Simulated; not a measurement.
Starting geometry of a relaxation of a model of amorphous C60N6, as a machine-learned potential (CHGNet) left it. It is a model cell: composition and starting density were chosen by hand, and all elements were melted together.

```
C10N
1.0
    8.13834     0.00000     0.00000
    0.00000     8.13834     0.00000
    0.00000     0.00000     8.13834
C N
60 6
Direct
  0.94786   0.37139   0.62667
  0.43110   0.11995   0.46531
  0.60074   0.36371   0.38882
  0.71944   0.50209   0.33560
  0.05634   0.98551   0.78399
  0.27221   0.76700   0.76062
  0.88075   0.58318   0.35846
  0.70074   0.59345   0.86256
  0.48947   0.90681   0.65752
  0.60567   0.02169   0.75077
  0.15622   0.86088   0.86955
  0.94244   0.91938   0.19878
  0.04862   0.06876   0.22716
  0.37283   0.29946   0.77463
  0.58926   0.21548   0.50252
  0.26181   0.67457   0.06279
  0.48983   0.40273   0.84863
  0.27469   0.59663   0.50994
  0.64096   0.59655   0.21697
  0.96540   0.14858   0.47095
  0.94248   0.63779   0.50193
  0.68638   0.12860   0.61436
  0.15579   0.90402   0.44305
  0.18499   0.16574   0.96544
  0.78954   0.87952   0.28069
  0.14219   0.79236   0.02238
  0.31244   0.85779   0.40935
  0.05056   0.79123   0.54498
  0.28743   0.34034   0.34615
  0.34472   0.63770   0.21083
  0.14943   0.35236   0.20996
  0.23521   0.34619   0.67455
  0.12139   0.07633   0.40102
  0.12657   0.18163   0.12812
  0.83767   0.03294   0.53949
  0.67138   0.76400   0.18577
  0.19456   0.70288   0.62867
  0.08046   0.14628   0.82644
  0.01610   0.78075   0.14039
  0.08167   0.29073   0.71915
  0.83326   0.63853   0.76419
  0.90964   0.54227   0.64495
  0.28580   0.17234   0.39943
  0.65646   0.42938   0.86842
  0.70276   0.88235   0.81951
  0.47717   0.51781   0.16642
  0.32444   0.68634   0.36860
  0.26693   0.43197   0.51546
  0.35431   0.16975   0.88854
  0.98525   0.61018   0.21024
  0.83366   0.81355   0.74726
  0.94819   0.91164   0.65115
  0.74251   0.31538   0.96308
  0.41856   0.47858   0.98764
  0.49348   0.06813   0.90676
  0.44893   0.77699   0.76036
  0.59045   0.74987   0.88517
  0.42593   0.95239   0.50897
  0.58561   0.83593   0.05012
  0.46196   0.38628   0.29483
  0.28257   0.55461   0.95491
  0.05795   0.47189   0.17217
  0.75150   0.93434   0.42033
  0.93336   0.30239   0.48135
  0.80445   0.21931   0.04824
  0.51801   0.98505   0.04507
```

Computed with PBE-D3(BJ), scalar-relativistic without spin-orbit coupling (plane waves to 420 eV, PAW). Sampling: one k-point at (1/4, 1/4, 1/4); Fermi-Dirac width 0.05 eV; no spin polarisation. The cell may change its volume and shape.

Cut-offs for bonds: C-C 1.78 Å, C-N 1.64 Å, N-N 1.70 Å. Two cations that share two anions don't count as bonded, nor two that share one unless they lie closer than C-C 1.63 Å.

What does the relaxation do?

The energy falls by 62 meV/atom in 28 steps, and the largest force component goes from 2.64 to 0.025 eV/Å. The run converged. The volume changes by +4.7 %, to 564.4 Å³ (the energy change holds a step of up to some meV/atom where a fresh plane-wave basis is taken at the new cell). Stress components of up to 0.0 GPa stay. Mean coordination at one set of cut-offs (metal atoms count anions alone where O, N, F or Cl are present): C 3.12 to 3.15, N 1.83 to 1.83. A later run seeded with moments kept them and lay lower, so this end isn't the lowest state found.

Which 12 atoms move most, and how (Å, apart from the cell's own change and a common shift)?


```
atom     dx     dy     dz
----  -----  -----  -----
C17   -0.21  -0.29   0.56
N65    0.33   0.02  -0.49
C54   -0.14  -0.03   0.35
C49    0.28   0.13   0.08
C46   -0.10   0.10   0.28
C60   -0.08   0.14   0.26
C53    0.11  -0.01  -0.28
N66    0.21  -0.05  -0.19
C24    0.26  -0.04  -0.01
C44   -0.18  -0.04   0.19
C45   -0.03  -0.12  -0.23
C29   -0.04   0.10   0.23
```
